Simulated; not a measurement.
Model: wurtzite AlN(10-10), 3x2 cell, 3 double layers, lowest double layer fixed; cell 9.3 x 10.0 Å; about 6 Å thick over the host's atoms, 24 atoms held. These are PBE-D3(BJ) (plane waves to 420 eV, PAW) values and carry that method's errors. Sampling: 1x1x1 k points. The slab states were run without spin polarisation. Slab thickness, cell and mesh are as stated and are not converged limits. Energies are static: no zero-point or thermal part. Each state was relaxed from one prepared geometry.

One C2H4 a cell is brought to wurtzite AlN(10-10). Relaxed result near the molecule:

```
atom    x (Å)  y (Å)  z (Å)
------  -----  -----  -----
Al(2)   1.562  2.443  6.442
N(24)   3.114  1.836  7.201
Al(26)  4.667  2.444  6.442
N(36)   3.114  6.858  7.191
Al(37)  3.115  5.066  7.131
C(b0)   3.122  5.181  9.593
C(b1)   3.125  3.836  9.469
H(b2)   2.198  5.756  9.675
H(b3)   4.043  5.761  9.671
H(b4)   2.206  3.253  9.416
H(b5)   4.047  3.257  9.412
```

### Question
What is the adsorption energy against the free C2H4 and the slab before, and how much of it is dispersion?

### Answer
-0.82 eV (negative: bound); the D3 term gives -0.38 eV of it. Its closest contacts to the rest of the cell: C(b0)...Al(37) 2.46 Å, C(b1)...Al(37) 2.64 Å, H(b4)...N(24) 2.78 Å.
